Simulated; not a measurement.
System: MgF₂ (Pa-3, No. 205, 12 atoms in the cell; start mp-1746; a measured phase of this formula has another space group). Method: PBEsol (plane waves, PAW).

Numerical settings: plane-wave cutoff 520 eV, 8×8×8 k mesh, Fermi–Dirac smearing 0.01 eV, scalar-relativistic PAW data made under PBE.

Cell (relaxed with PBEsol):

Space group Pa-3 (No. 205); a = b = c = 4.9536 Å, α = β = γ = 90.00°

| atom | site | symmetry | x | y | z |
|---|---|---|---|---|---|
| Mg | 4a | .-3. | 0.0000 | 0.0000 | 0.0000 |
| F | 8c | .3. | 0.3401 | 0.3401 | 0.3401 |

Task: Estimate the band gap that the calculation returns.

Result: 
- band gap = 6.82 eV (direct)

Static lattice: no zero-point or thermal effects.

A start named mp-… is a Materials Project structure, which need not be a measured phase.
